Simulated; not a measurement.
Band offsets of SrSnO3 less SrHfO3 at a (001) junction, both in the cubic perovskite type (SrHfO3 and SrSnO3 held in this type, which need not be the stable form; untilted and non-polar, as the cell's symmetry holds it, where a distortion can lie lower) on the lattice of SrHfO3, from a superlattice of five HfO2 and three SnO2 planes with SrO planes between them, relaxed at PBE. Every level ran on that geometry; hybrids on coarser meshes.

Levels used, each named beside its values: PBE (plane waves to 420 eV, PAW); HSE06 (plane waves to 420 eV, PAW). Geometries and values that name no level are of the first. Scalar-relativistic, without spin–orbit coupling. Its k-point mesh 6×6×1, Fermi–Dirac width 0.01 eV. HSE06 ran on meshes of its own (5×5×5, 4×4×1); its edges and gaps are taken over the mesh and over extra points off it, mostly where PBE has its edges.

| level | valence offset (eV) | conduction offset (eV) | alignment |
|---|---|---|---|
| PBE | -0.12 | – | – |
| HSE06 edges, PBE line-up | ___ | ___ | ___ |
| HSE06 | ___ | ___ | – |

Q: Complete the blanks.

A: 
- HSE06 edges, PBE line-up, valence offset (eV): -0.25
- HSE06 edges, PBE line-up, conduction offset (eV): -3.11
- HSE06 edges, PBE line-up, alignment: type II
- HSE06, valence offset (eV): -0.27
- HSE06, conduction offset (eV): -3.12

Against the last row, PBE's valence offset differs by +0.15 eV (PBE less that row).
